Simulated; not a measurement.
The reference is LaCuSeO (space group P4/nmm, No. 129; a = 4.016 Å, c = 8.637 Å). Axes: x, y, z lie along a, b, c of the conventional cell.

Modification: uniaxial stress, 0.5 GPa compression along x; all other stress components relax to zero.

Levels (PAW): PBEsol (420 eV, no SOC); HSE06 (420 eV, scalar-relativistic without spin-orbit coupling).

The geometry is relaxed with PBEsol.

- PBEsol band gap: 1.41 eV

With HSE06 at the same geometry, the band gap grows by 1.22 eV to 2.63 eV.

Single points use the geometry relaxed with PBEsol. Load acts through the strain it causes; cell and atoms are relaxed under it. Stability under load was not tested beyond the relaxation. No Hubbard U is applied. All final runs are without spin polarisation.
